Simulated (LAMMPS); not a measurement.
System: a symmetric tilt boundary about [001] in Cu (fcc), boundary plane (10 3 0) of one grain on (10 -3 0) of the other.

Model: classical force field (static), pair style eam/alloy, file AlCu.eam.alloy; code LAMMPS.

| Item | Result |
|---|---|
| boundary energy (lowest found) | 0.920 J/m² |
| excess volume | 0.32 Å |
| Σ | 109 |
| rotation about the axis | 33.40 ° |
| disorientation (full cubic symmetry) | 33.40 ° |
| largest excess energy of an atom | 0.30 eV |
| lattice constant at 0 K | 3.615 Å |
| cost | around 2.7 core-minutes (rough) |

Potential: file AlCu.eam.alloy of the LAMMPS distribution; its header cites Cai and Ye, Phys Rev B, 54, 8398-8410 (1996).
